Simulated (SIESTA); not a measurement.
SIESTA run on TiTe₂ (P-3m1, 3 atoms in the cell): self-consistent single point

Computed with GGA PBE, numerical atomic orbitals DZP, PseudoDojo PBE standard norm-conserving potentials (rewritten from UPF to PSML) run with SIESTA.

Input as run:

```
# files in the folder: Ti.psml Te.psml (PseudoDojo PBE standard)
SystemName  TiTe2
SystemLabel TiTe2

NumberOfAtoms                3
NumberOfSpecies              2
%block ChemicalSpeciesLabel
  1 22 Ti
  2 52 Te
%endblock ChemicalSpeciesLabel
LatticeConstant              1.0 Ang
%block LatticeVectors
     3.824210000    0.000000000    0.000000000
    -1.912105000    3.311863000    0.000000000
     0.000000000    0.000000000    6.718250000
%endblock LatticeVectors
AtomicCoordinatesFormat      Fractional
%block AtomicCoordinatesAndAtomicSpecies
     0.000000000    0.000000000    0.000000000  1
     0.666667000    0.333333000    0.749830000  2
     0.333333000    0.666667000    0.250170000  2
%endblock AtomicCoordinatesAndAtomicSpecies

XC.functional                GGA
XC.authors                   PBE
PAO.BasisSize                DZP
PAO.EnergyShift              0.005 Ry
MeshCutoff                   400 Ry
%block kgrid.MonkhorstPack
   12   0   0  0.0
    0  12   0  0.0
    0   0   6  0.0
%endblock kgrid.MonkhorstPack
OccupationFunction           FD
ElectronicTemperature        1160.45 K

MaxSCFIterations             150
SCF.Mixer.Method             Broyden
SCF.Mixer.Weight             0.2
SCF.Mixer.History            6
SCF.DM.Tolerance             1.0E-04
Diag.ParallelOverK           true
WriteForces                  true
```

Log, with long lists cut:

```
reinit: Reading from file input.fdf

reinit: System Name: TiTe2
reinit: System Label: TiTe2

coor:   Atomic-coordinates input format  =     Fractional

siesta: Atomic coordinates (Bohr) and species
siesta:      0.00000   0.00000   0.00000  1        1
siesta:      3.61336   2.08617   9.51958  2        2
siesta:     -0.00000   4.17234   3.17607  2        3

siesta: System type = bulk

initatomlists: Number of atoms, orbitals, and projectors:      3    55    84

siesta: ******************** Simulation parameters ****************************
redata: Spin configuration                          = none
redata: Time-Reversal Symmetry                      = T
redata: Number of Atomic Species                    =        2
redata: Mesh Cutoff                                 =   400.0000 Ry
redata: Net charge of the system                    =     0.0000 |e|
redata: Min. number of SCF Iter                     =        0
redata: Max. number of SCF Iter                     =      150
redata: SCF convergence failure will abort job
redata: SCF mix quantity                            = Hamiltonian
redata: Mix DM or H after convergence               =   F
redata: Recompute H after scf cycle                 =   F
redata: Mix DM in first SCF step                    =   T
redata: No kicks to SCF
redata: DM Mixing Weight for Kicks                  =     0.5000
redata: Require Harris convergence for SCF          =   F
redata: Harris energy tolerance for SCF             =     0.000100 eV
redata: Require DM convergence for SCF              =   T
redata: DM tolerance for SCF                        =     0.000100
redata: Require EDM convergence for SCF             =   F
redata: EDM tolerance for SCF                       =     0.001000 eV
redata: Require H convergence for SCF               =   T
redata: Hamiltonian tolerance for SCF               =     0.001000 eV
redata: Require (free) Energy convergence for SCF   =   F
redata: (free) Energy tolerance for SCF             =     0.000100 eV
redata: Using DFT-D3 dispersion                     =   F
redata: Using Saved Data (generic)                  =   F
redata: Method of Calculation                       = Diagonalization
redata: Electronic Temperature                      =  1160.4500 K
redata: Number of TDED substeps                     =        3
redata: Dynamics option                             = Single-point calculation
redata: Save all siesta data in one NC              =   F
redata: ***********************************************************************

%block SCF.Mixers
  Broyden
%endblock SCF.Mixers

%block SCF.Mixer.Broyden
  # Mixing method
  method broyden

  # Mixing options
  weight 0.2000
  weight.linear 0.2000
  weight.prime 0.2000
  history 6
%endblock SCF.Mixer.Broyden

DM_history_depth set to one: no extrapolation allowed by default for geometry relaxation
Size of DM history Fstack: 1
Total number of electrons:    44.000000
Total ionic charge:    44.000000

* ProcessorY, Blocksize:    1  56

* Orbital distribution balance (max,min):    55    55

k-point displ. along   1 input, could be:     0.00    0.50
k-point displ. along   2 input, could be:     0.00    0.50
k-point displ. along   3 input, could be:     0.00    0.50
 Kpoints in:          504 . Kpoints trimmed:          477

siesta: k-grid: Number of k-points = 477
siesta: k-points from Monkhorst-Pack grid
siesta: k-cutoff (effective) =    20.155 Ang
siesta: k-point supercell and displacements
siesta: k-grid:    12     0     0      0.000
siesta: k-grid:     0    12     0      0.000
siesta: k-grid:     0     0     6      0.000

diag: Algorithm                                     = D&C
diag: Parallel over k                               =   F
diag: Use parallel 2D distribution                  =   F
diag: Parallel block-size                           = 56
diag: Parallel distribution                         =     1 x     1
diag: Used triangular part                          = Lower
diag: Absolute tolerance                            =  0.100E-15
diag: Orthogonalization factor                      =  0.100E-05
diag: Memory factor                                 =  1.0000

superc: Internal auxiliary supercell:     7 x     7 x     5  =     245
superc: Number of atoms, orbitals, and projectors:    735  13475  20580

                        Single-point calculation

superc: Internal auxiliary supercell:     7 x     7 x     5  =     245
superc: Number of atoms, orbitals, and projectors:    735  13475  20580

outcell: Unit cell vectors (Ang):
        3.824210    0.000000    0.000000
       -1.912105    3.311863    0.000000
        0.000000    0.000000    6.718250

outcell: Cell vector modules (Ang)   :    3.824210    3.824210    6.718250
outcell: Cell angles (23,13,12) (deg):     90.0000     90.0000    120.0000
outcell: Cell volume (Ang**3)        :     85.0884
new_DM -- step:     1
Initializing Density Matrix...

Attempting to read DM from file... Failed...
DM filled with atomic data:

InitMesh: MESH = 40 x 40 x 90 = 144000
InitMesh: Mesh cutoff (required, used) =   400.000   403.160 Ry

stepf: Fermi-Dirac step function

        iscf     Eharris(eV)        E_KS(eV)     FreeEng(eV)     dDmax    Ef(eV) dHmax(eV)
   scf:    1    -7307.671451    -7315.776229    -7315.801819  1.777368 -4.107118 10.064051
   scf:    2    -7310.539120    -7316.566182    -7316.630201  0.303694 -4.865238  6.085270
   scf:    3    -7317.819281    -7318.158649    -7318.202053  0.150969 -4.545018  1.960364
   scf:    4    -7317.904172    -7318.171540    -7318.223961  0.097050 -4.787921  1.699848
   scf:    5    -7316.229438    -7317.708430    -7317.745335  0.122700 -4.508398  4.471546
   scf:    6    -7318.230561    -7318.270489    -7318.318647  0.092572 -4.743510  0.365385
   scf:    7    -7318.275669    -7318.275282    -7318.322380  0.007683 -4.722403  0.044301
   scf:    8    -7318.274439    -7318.275014    -7318.322364  0.001795 -4.723931  0.061096
   scf:    9    -7318.275452    -7318.275277    -7318.322467  0.001343 -4.719071  0.001026
   scf:   10    -7318.275283    -7318.275280    -7318.322467  0.000104 -4.718726  0.000737
   scf:   11    -7318.275285    -7318.275282    -7318.322467  0.000036 -4.718648  0.000162

SCF Convergence by DM+H criterion
max |DM_out - DM_in|         :     0.0000360601
max |H_out - H_in|      (eV) :     0.0001624759
SCF cycle converged after 11 iterations

Using DM_out to compute the final energy and forces

siesta: E_KS(eV) =            -7318.2753

siesta: E_KS - E_eggbox =     -7318.2753

siesta: Atomic forces (eV/Ang):
     1   -0.000000    0.000000   -0.000000
     2    0.000061   -0.000035   -0.331075
     3   -0.000061    0.000035    0.331075
   Tot   -0.000000   -0.000000   -0.000000
   Max    0.331075
   Res    0.156070    sqrt( Sum f_i^2 / 3N )
   Max    0.331075    constrained

Stress tensor Voigt[x,y,z,yz,xz,xy] (kbar):        1.41        1.69      -14.56       -0.00        0.00        0.24
(Free)E + p*V (eV/cell)    -7318.1195
Target enthalpy (eV/cell)    -7318.3225

siesta: Program's energy decomposition (eV):
siesta: Ebs     =     -1331.041842
siesta: Eions   =      8628.922702
siesta: Ena     =       707.908680
siesta: Ekin    =      3728.555733
siesta: Enl     =     -1582.269501
siesta: Eso     =         0.000000
siesta: Edftu   =         0.000000
siesta: DEna    =        29.168915
siesta: DUscf   =         0.512684
siesta: DUext   =         0.000000
siesta: Ex      =     -1481.038688
siesta: Ec      =       -92.190402
siesta: Exc     =     -1573.229091
siesta: Eharris =     -7318.275285
siesta: Etot    =     -7318.275282
siesta: FreeEng =     -7318.322467

siesta: Atomic forces (eV/Ang):
siesta:      1   -0.000000    0.000000   -0.000000
siesta:      2    0.000061   -0.000035   -0.331075
siesta:      3   -0.000061    0.000035    0.331075
siesta: ----------------------------------------
siesta:    Tot   -0.000000   -0.000000   -0.000000

siesta: Stress tensor (static) (eV/Ang**3):
siesta:     0.000878    0.000151    0.000002
siesta:     0.000151    0.001052   -0.000001
siesta:     0.000002   -0.000001   -0.009085

siesta: Cell volume =         85.088380 Ang**3

siesta: Pressure (static):
siesta:                Solid            Molecule  Units
siesta:           0.00002597          0.00007339  Ry/Bohr**3
siesta:           0.00238489          0.00673805  eV/Ang**3
siesta:           3.82101189         10.79554251  kBar
```

The run converged in 11 iterations.

The starting cell comes from a database of computed structures (which also holds hypothetical and non-ambient phases and stackings), without a prior relaxation at this level. Spin polarisation is off, so a magnetic state, if there is one, cannot be reached. Values carry the incompleteness of an atom-centred basis.

Cost on one core of a shared machine: roughly a minute.
